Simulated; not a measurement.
Structure of amorphous hafnia (Hf₃₂O₆₄) (periodic cell):

```
CELL_PARAMETERS angstrom
     10.72840    -0.13507     0.10286
     -0.13507    11.16784     0.17649
      0.10286     0.17649    10.95722
ATOMIC_POSITIONS crystal
  Hf 0.31563 0.38079 0.34587
  Hf 0.44454 0.56462 0.15821
  Hf 0.61448 0.47824 0.85402
  Hf 0.73468 0.17012 0.28955
  Hf 0.11916 0.71634 0.69732
  Hf 0.00419 0.12941 0.13336
  Hf 0.21292 0.64169 0.43259
  Hf 0.32892 0.51490 0.72719
  Hf 0.99399 0.83065 0.20741
  Hf 0.75017 0.86565 0.46394
  Hf 0.52902 0.28951 0.08750
  Hf 0.28397 0.19147 0.87252
  Hf 0.86287 0.38697 0.03963
  Hf 0.01001 0.32940 0.40737
  Hf 0.53949 0.73835 0.74059
  Hf 0.51760 0.01915 0.78193
  Hf 0.08906 0.96956 0.89360
  Hf 0.81332 0.54368 0.61213
  Hf 0.29543 0.96092 0.59589
  Hf 0.55181 0.64074 0.44321
  Hf 0.23488 0.05940 0.32829
  Hf 0.51903 0.96923 0.28835
  Hf 0.08184 0.54456 0.16863
  Hf 0.56678 0.32361 0.58400
  Hf 0.75229 0.21137 0.80187
  Hf 0.03522 0.32363 0.74152
  Hf 0.00980 0.07132 0.62711
  Hf 0.75398 0.93638 0.02713
  Hf 0.73618 0.45277 0.32709
  Hf 0.89535 0.67593 0.98150
  Hf 0.39732 0.88996 0.03054
  Hf 0.85180 0.83599 0.73130
  O  0.67972 0.02056 0.38388
  O  0.34999 0.97359 0.19887
  O  0.07548 0.26830 0.55987
  O  0.60667 0.16555 0.68369
  O  0.35333 0.09608 0.71195
  O  0.77151 0.53301 0.96005
  O  0.14994 0.04093 0.49491
  O  0.63776 0.48462 0.50715
  O  0.82949 0.78128 0.11828
  O  0.89581 0.49839 0.22552
  O  0.37498 0.58114 0.36341
  O  0.92658 0.98894 0.79090
  O  0.87967 0.85315 0.34115
  O  0.26444 0.50142 0.16218
  O  0.14761 0.12109 0.99777
  O  0.18942 0.55873 0.59543
  O  0.73770 0.68030 0.48170
  O  0.44794 0.63911 0.60424
  O  0.88883 0.20049 0.67361
  O  0.40212 0.34212 0.49821
  O  0.71737 0.38296 0.71071
  O  0.46758 0.59490 0.83997
  O  0.51377 0.85215 0.88279
  O  0.09593 0.69586 0.30414
  O  0.91197 0.28349 0.89255
  O  0.95804 0.47461 0.70566
  O  0.56183 0.81604 0.38974
  O  0.14323 0.90679 0.71048
  O  0.60576 0.57325 0.27443
  O  0.72482 0.33649 0.18152
  O  0.66504 0.30453 0.94327
  O  0.99991 0.76148 0.84512
  O  0.59356 0.91987 0.12315
  O  0.42384 0.06454 0.93167
  O  0.96507 0.95691 0.04012
  O  0.92461 0.18799 0.32967
  O  0.69196 0.61846 0.73851
  O  0.87733 0.43991 0.46260
  O  0.05246 0.70598 0.08565
  O  0.22497 0.78848 0.53218
  O  0.47810 0.39331 0.73555
  O  0.00797 0.30696 0.13047
  O  0.53418 0.47342 0.03208
  O  0.45928 0.37181 0.23670
  O  0.67764 0.28552 0.41688
  O  0.13728 0.46435 0.36329
  O  0.21018 0.23296 0.31100
  O  0.76765 0.80382 0.89841
  O  0.08573 0.99622 0.24059
  O  0.69041 0.04969 0.88247
  O  0.38619 0.01235 0.42970
  O  0.88624 0.94687 0.56821
  O  0.67986 0.85033 0.65529
  O  0.44463 0.88571 0.66630
  O  0.21929 0.35758 0.79012
  O  0.11628 0.13257 0.77324
  O  0.23260 0.88263 0.95822
  O  0.00146 0.51210 0.00243
  O  0.93520 0.69976 0.63030
  O  0.55865 0.14433 0.21203
  O  0.37478 0.27920 0.99804
  O  0.81393 0.09866 0.12621
  O  0.23108 0.63785 0.80958
  O  0.41257 0.72918 0.11218
```

Methods: PBE, scalar-relativistic without spin-orbit coupling; r2SCAN, scalar-relativistic without spin-orbit coupling. Neutral PBE cell, which sets geometry, pressure and energy: sampling: a 2×2×2 Γ-centred mesh; Fermi-Dirac width 0.02 eV; no spin polarisation.

The cell was made by melting and quenching with the CHGNet potential and then relaxed with DFT. O atoms were pushed apart under 1.9 Å during the dynamics, to hinder bonds among them. The hot cell started wider than the set density and was brought back towards it in steps. It is the lowest in DFT energy of 4 quenches. It is a model cell: composition and starting density were chosen by hand, and all elements were melted together. No dispersion term was used. Its density started from a set value of 8.50 and ended at 8.52 g/cm³. The simulated quench (nominally 240 K/ps over its main leg) is rapid and tends to freeze in more defects than a deposited or slowly cooled glass has. A cell of this size samples the disorder only roughly. Volume and shape were free in the relaxation.

### Question
Give the pressure, the energy against reference phases and the spacing of the highest filled and lowest empty levels.

### Answer

* **Pressure on a 2×2×2 Γ-centred mesh**: 0.01 GPa
* **Largest force and stress component on that mesh (the relaxation ran on the zone centre alone)**: 0.04 eV/Å and 0.0 GPa
* **Energy relative to HfO2 (P2_1/c) (lowest mix at this level among the phases computed, not always the ambient ones)**: 0.179 eV/atom
* **Level gap on a 2×2×2 Γ-centred mesh (PBE)**: 3.97 eV
* **Level gap at the zone centre (PBE)**: 4.00 eV
* **Level gap at the zone centre (r2SCAN)**: 4.46 eV
* **Distance between the nearest levels spread over more than a fifth of the atoms or a third of the atoms of their main element (six at least) (PBE, zone centre)**: 4.18 eV

### Question
At PBE and the zone centre, how localised are the states just below and above the Fermi level (participation number: the atoms over which a state spreads)?

### Answer
The highest filled state is spread over 8.7 atoms' worth, largest on O93, with weights by element (charge in smoothed Voronoi cells) O 0.95, Hf 0.05. The lowest empty state is spread over 31.3 atoms' worth, largest on Hf7, with weights by element (charge in smoothed Voronoi cells) Hf 0.50, O 0.50.

At PBE the levels at the filled edge of the gap are localised (band-tail or defect states).

Cut-offs for bonds: Hf-Hf 3.34 Å, Hf-O 2.68 Å, O-O 1.58 Å. Two cations that share two anions don't count as bonded, nor two that share one unless they lie closer than Hf-Hf 3.25 Å.
